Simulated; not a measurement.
Defect migration in K2GeF6 (P6_3mc): interstitial Cu, charge state +1. Computed with PBE, PAW (plane waves to 420 eV).

Settings: 72 host sites, the relaxed PBE lattice, the Γ point alone, smearing 0.01 eV, spin-restricted, no image-charge correction. Static, classical nuclei. The charge state is imposed; whether it is stable for some Fermi level was not computed. Sites that were not tried may lie lower.

Barriers: single points on a 2×2×2 k-point mesh shifted by half a step along c at the bands' geometries.

The step: several atoms move together, Cu the farthest (a rearrangement that moves the defect's centre by under 1 Å). Atoms about the jump, Cartesian Å from the middle of the jump, before and after:

```tsv
atom	x0	y0	z0	x1	y1	z1
Cu1	-0.24	-0.42	0.00	0.24	0.42	0.00
F2	1.64	-0.61	0.21	1.35	-1.12	0.21
F3	-0.24	1.90	0.50	-0.52	2.15	0.19
F4	-2.13	-0.62	0.19	-1.76	-0.74	0.50
F5	1.08	0.90	-2.19	1.07	0.88	-2.19
F6	-0.23	-1.37	-2.19	-0.24	-1.39	-2.19
F7	-1.53	0.91	-2.19	-1.55	0.87	-2.19
Ge8	-0.23	0.17	-3.23	-0.26	0.11	-3.23
K9	-0.23	0.26	2.98	-0.34	0.06	2.98
K10	-0.23	-3.61	-0.11	-0.25	-3.41	-0.12
K11	2.82	1.92	-0.12	3.01	2.01	-0.11
F12	2.75	-0.01	2.47	2.45	-0.02	2.37
Ge13	2.74	-1.55	1.51	2.72	-1.60	1.51
F14	1.24	-2.11	2.37	1.38	-2.38	2.47
K15	-3.28	1.92	-0.12	-3.31	1.88	-0.12
F16	-1.69	-2.10	2.35	-1.84	-2.32	2.55
F17	1.08	2.76	2.55	0.97	2.51	2.35
Ge18	-3.21	-1.56	1.51	-3.12	-1.53	1.50
Ge19	-0.23	3.47	1.50	-0.25	3.55	1.51
K20	2.77	-1.60	-2.27	2.77	-1.60	-2.27
```

**Question.** Where do these atoms stand at the saddle point, and how high is it?

**Answer.** 
```tsv
atom	x	y	z
Cu1	-0.09	0.05	-0.15
F2	1.59	-0.95	0.12
F3	-0.42	2.03	0.32
F4	-1.98	-0.65	0.30
F5	1.07	0.89	-2.17
F6	-0.25	-1.36	-2.18
F7	-1.54	0.90	-2.21
Ge8	-0.23	0.14	-3.25
K9	-0.25	0.15	2.95
K10	-0.21	-3.46	-0.07
K11	2.90	1.91	-0.07
F12	2.57	0.00	2.35
Ge13	2.76	-1.59	1.50
F14	1.30	-2.25	2.37
K15	-3.32	1.92	-0.09
F16	-1.73	-2.19	2.40
F17	1.04	2.63	2.41
Ge18	-3.17	-1.53	1.50
Ge19	-0.26	3.51	1.50
K20	2.80	-1.61	-2.30
```
It lies 0.073 eV above the start and 0.073 eV above the end. The saddle point's order was not checked, and it lies on a symmetry element of the cell, where a band can be held.
